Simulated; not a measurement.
A periodic model of molten Hf12La4O30: The frame is taken from the liquid, at a set temperature of 3000 K (mean kinetic temperature of the stretch 3214 K), run with the CHGNet potential and a short-range wall. O atoms were pushed apart under 1.9 Å during the dynamics, to hinder bonds among them. The volume is set by the preparation, not predicted. It is a model cell: composition and starting density were chosen by hand, and all elements were melted together. The stretch lasted under a few ps.

```xyz
46
Lattice="8.5700 0.0000 0.0000 0.0000 8.5700 0.0000 0.0000 0.0000 8.5700" Properties=species:S:1:pos:R:3 pbc="T T T"
Hf     4.6759     2.1280     5.9583
Hf     1.9774     4.3777     4.6741
Hf     1.1823     0.8634     3.6873
Hf     0.8672     7.2527     7.2045
Hf     7.9087     6.7059     3.8768
Hf     7.5645     4.4179     6.6254
Hf     7.9884     0.9995     5.7918
Hf     5.3975     4.0074     3.0619
Hf     5.8282     0.6329     3.0382
Hf     2.8519     6.4627     2.2089
Hf     0.2021     5.2985     1.1952
Hf     3.4865     4.4948     8.0500
La     3.4406     1.1315     0.8215
La     8.3258     2.0312     0.6844
La     3.9328     7.0715     5.3063
La     6.1731     6.4352     0.5258
O      7.3831     2.4816     6.9319
O      5.3355     5.1837     7.0681
O      7.9672     0.3261     3.6643
O      6.5766     4.3512     5.0004
O      7.8557     6.4152     7.8622
O      6.4653     0.0714     1.3488
O      2.5044     5.5452     6.5356
O      0.5792     2.4380     4.4718
O      3.1268     2.8727     4.5771
O      1.1058     8.3522     5.3265
O      1.5763     4.7803     2.8064
O      1.7754     7.0341     3.7813
O      5.9335     7.3768     4.1014
O      4.0286     4.7773     1.4242
O      3.8420     0.5617     6.6924
O      6.8191     5.1584     2.6510
O      3.9613     5.1386     4.0471
O      6.1334     2.3279     2.5002
O      8.0048     6.8141     1.9730
O      7.2626     8.1055     6.4880
O      3.8771     0.9500     3.7578
O      7.5616     4.1897     0.2719
O      0.2990     5.4104     5.1161
O      1.4605     3.6238     0.0310
O      3.9602     7.9100     1.5100
O      0.8158     0.5747     7.5566
O      4.5445     2.6046     8.3465
O      1.9246     6.4275     0.4534
O      1.2996     0.9847     1.7073
O      6.0907     1.6135     4.8839
```

Computed with PBE, scalar-relativistic without spin-orbit coupling (plane waves to 420 eV, PAW). Sampling: one k-point at (1/4, 1/4, 1/4); Fermi-Dirac width 0.1 eV; no spin polarisation.

**Question.** What static pressure (without the ions' kinetic part) does the frame have on this sampling and cutoff?

**Answer.** 12.39 GPa

**Question.** Give the DFT forces beside those of the CHGNet potential, and the mean absolute difference of the components.

**Answer.** 
```tsv
atom	Fx	Fy	Fz	Fx CHGNet	Fy CHGNet	Fz CHGNet
Hf1	-3.17	-0.24	0.46	-2.75	0.27	0.24
Hf2	0.46	0.15	-1.00	0.26	-0.01	-0.61
Hf3	7.46	-0.68	-1.69	6.82	0.02	-1.69
Hf4	1.27	2.47	-2.31	1.84	1.89	-2.27
Hf5	-2.37	0.80	1.90	-2.11	0.75	2.04
Hf6	-2.44	0.58	-0.97	-2.28	0.56	-1.26
Hf7	0.29	2.93	-0.32	0.10	2.69	-0.55
Hf8	-0.58	1.26	2.51	-0.79	1.33	2.77
Hf9	-2.43	-5.71	3.66	-1.60	-5.56	3.79
Hf10	0.76	-1.60	1.46	0.57	-2.34	1.69
Hf11	4.91	-3.23	-0.08	5.20	-3.49	-0.05
Hf12	-0.09	-1.76	1.12	-0.30	-1.67	0.78
La13	-2.01	2.48	-1.87	-2.40	2.69	-1.73
La14	-2.28	-1.36	-1.45	-2.06	-0.82	-1.43
La15	1.68	2.14	0.50	1.29	1.65	0.59
La16	-4.83	2.54	1.18	-4.57	2.04	0.88
O17	-0.07	1.19	1.23	-0.05	1.05	1.15
O18	-1.30	-0.02	1.71	-1.18	0.15	1.90
O19	-3.14	-1.50	-0.45	-2.98	-1.62	-0.19
O20	-1.52	-0.90	-0.78	-1.31	-0.94	-0.56
O21	2.69	-2.86	-0.08	2.53	-2.76	-0.08
O22	0.42	-0.36	-3.07	0.27	-0.20	-3.09
O23	-0.27	0.06	-0.14	-0.13	0.11	-0.08
O24	-0.29	3.40	1.34	-0.20	3.03	1.22
O25	2.36	-0.60	3.23	2.18	-1.17	2.58
O26	-0.07	-0.77	3.05	-0.04	-1.05	3.14
O27	-1.81	-0.42	-2.66	-1.64	-0.04	-2.64
O28	1.51	-0.29	-2.69	1.46	0.16	-2.68
O29	0.65	-1.25	0.01	0.67	-1.28	0.17
O30	0.98	0.91	-0.20	1.04	1.18	-0.34
O31	0.46	-0.66	0.22	0.51	-0.58	0.18
O32	0.55	-0.62	-0.47	0.78	0.00	-1.03
O33	-1.32	1.48	-0.67	-1.24	1.41	-0.74
O34	1.29	5.64	-2.93	1.19	5.66	-2.88
O35	2.20	3.32	-0.99	1.77	2.89	-0.96
O36	-1.78	-3.81	0.56	-1.84	-3.43	0.53
O37	0.05	-2.32	-1.36	-0.47	-2.07	-1.24
O38	-2.28	-0.02	-0.46	-2.39	-0.01	-0.35
O39	-1.64	0.09	3.09	-1.79	0.25	2.69
O40	1.93	0.90	-0.43	2.07	0.91	-0.18
O41	1.85	-4.10	1.07	1.82	-4.31	1.32
O42	0.15	0.16	1.78	0.05	0.14	1.77
O43	-0.25	3.51	-3.38	0.22	3.59	-3.17
O44	-1.19	0.03	-1.03	-1.45	0.12	-0.94
O45	1.22	-0.44	0.80	1.25	-0.68	0.70
O46	1.99	-0.53	0.57	1.71	-0.50	0.62
```
(forces in eV/Å)
Mean absolute difference 0.205 eV/Å against an r.m.s. DFT component of 2.01 eV/Å.
